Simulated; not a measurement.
Most stable of the computed structures of the (111)A surface of zinc-blende BN (B plane on top) against the chemical potentials. Δμ(H) counts from half an H2 molecule at 0 K; Δμ(B) runs from -2.35 eV (N-rich) to 0 (B-rich), a span set by the bulk's formation energy. Candidates: 2x2 N adatom at H3; 2x2 with 3 H on 4 top atoms; 2x2 B adatom at H3; H on every top atom [spin start, no net moment]; 2x2 B vacancy [spin start, no net moment]; 2x2 B adatom at T4. Reservoirs: B: alpha boron, N: ½ N2(g). These are constructed structures in small cells; real faces may alloy, dewet or reconstruct in larger ones, and not all known structures of the face are among them. Slabs of about 11 Å with all that they carry, Fermi-Dirac smearing of 0.025 eV. Bottom of the slabs: H caps. Relaxed from the named starts with such symmetry as they have, on meshes of like density; energies extrapolated to zero smearing; no spin-orbit coupling, no U. Spin-polarised runs, if any, are marked in brackets, and their order is one that fits the cell; the others ran without spin.

The numbers are results of PBE (plane waves to 420 eV, PAW), not measurements.

```csv
Δμ(H) (eV),Δμ(B) = -2.35 eV,Δμ(B) = -1.76 eV,Δμ(B) = -1.17 eV,Δμ(B) = -0.59 eV,Δμ(B) = 0.00 eV
-2.0,2x2 B vacancy,2x2 B vacancy,2x2 B vacancy,(withheld),2x2 B vacancy
-1.5,2x2 B vacancy,2x2 B vacancy,2x2 B vacancy,2x2 B vacancy,2x2 with 3 H on 4 top atoms
-1.0,2x2 B vacancy,2x2 with 3 H on 4 top atoms,2x2 with 3 H on 4 top atoms,2x2 with 3 H on 4 top atoms,2x2 with 3 H on 4 top atoms
-0.5,2x2 with 3 H on 4 top atoms,2x2 with 3 H on 4 top atoms,2x2 with 3 H on 4 top atoms,2x2 with 3 H on 4 top atoms,2x2 with 3 H on 4 top atoms
0.0,2x2 with 3 H on 4 top atoms,2x2 with 3 H on 4 top atoms,2x2 with 3 H on 4 top atoms,(withheld),(withheld)
```

### Question
Some entries are withheld; supply them.

### Answer

- -2.0, Δμ(B) = -0.59 eV: 2x2 B vacancy
- 0.0, Δμ(B) = -0.59 eV: 2x2 with 3 H on 4 top atoms
- 0.0, Δμ(B) = 0.00 eV: 2x2 with 3 H on 4 top atoms
